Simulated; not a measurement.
# ErC₂ (I4/mmm, No. 139; structure not from a measured cell)

All values below come from PBEsol (plane waves, PAW).

Run with plane-wave cutoff 500 eV, 16×16×16 k mesh, Fermi–Dirac smearing 0.05 eV, spin-polarised start, scalar-relativistic PAW data made under PBE.

Cell (relaxed at this level):

```
ErC2
1.0
   -1.80685     1.80685     3.07095
    1.80685    -1.80685     3.07095
    1.80685     1.80685    -3.07095
Er C
1 2
Direct
  0.00000   0.00000   0.00000
  0.60505   0.60505   0.00000
  0.39495   0.39495   0.00000
```

| Property | Value |
|---|---|
| magnetic moment (largest site, within a sphere) | 2.55 μB |
| band gap | zero (no gap) |

Note: the magnetic order was assumed, not searched for or taken from measurement; the relaxation could not lower the start's symmetry, so the cell can be a saddle point above a distorted one; the 4f shell is treated without U or exact exchange, so its levels and filling can be wrong.

Moments are spin moments.

Spin–orbit coupling is not included.

The computed numbers hold no vibrational or temperature effects.

The result took roughly 4 core-minutes.

The program is a first-principles code.
